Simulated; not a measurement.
# A computed series for SnS2: response to strain

Consider SnS₂ (space group P6_3mc, No. 186; a = 3.6684 Å, c = 11.6502 Å; a cell from a computed database, its experimental status unchecked; layered, stacked along the Cartesian z axis). Axes: x lies along a and z along c of the hexagonal cell.

Strains are applied to the cell and any free atomic positions relax; under biaxial strain the out-of-plane vector relaxes too.

Method: PBE-D3(BJ), no spin-orbit coupling, earlier PAW set.

Notes on the quantities. energy relative to the base: free energy F; pressure: mean of the normal stresses, compression positive.

```json
[
 {"change": "base", "width of the top valence band": "0.93 eV", "energy relative to the base": "0 meV/atom", "pressure": "0.00 GPa", "volume per atom": "22.63 Å³"},
 {"change": "biaxial strain −4.23 %, plane normal [001], relaxed out of plane", "width of the top valence band": "1.24 eV", "energy relative to the base": "–", "pressure": "5.01 GPa", "volume per atom": "21.39 Å³"},
 {"change": "isotropic strain −5.18 %", "width of the top valence band": "1.44 eV", "energy relative to the base": "+91 meV/atom", "pressure": "10.17 GPa", "volume per atom": "19.29 Å³"},
 {"change": "isotropic strain −4.62 %", "width of the top valence band": "1.37 eV", "energy relative to the base": "+71 meV/atom", "pressure": "8.67 GPa", "volume per atom": "19.64 Å³"},
 {"change": "isotropic strain −0.99 %", "width of the top valence band": "1.01 eV", "energy relative to the base": "+2.8 meV/atom", "pressure": "1.40 GPa", "volume per atom": "21.96 Å³"},
 {"change": "uniaxial strain ε_zz = +0.44 %", "width of the top valence band": "0.90 eV", "energy relative to the base": "0.0 meV/atom", "pressure": "-0.07 GPa", "volume per atom": "22.73 Å³"},
 {"change": "uniaxial strain ε_zz = +0.68 %", "width of the top valence band": "0.89 eV", "energy relative to the base": "+0.1 meV/atom", "pressure": "-0.11 GPa", "volume per atom": "22.78 Å³"}
]
```

The levels and masses belong to the bands next to the band gap. Stability against distortions was not tested.
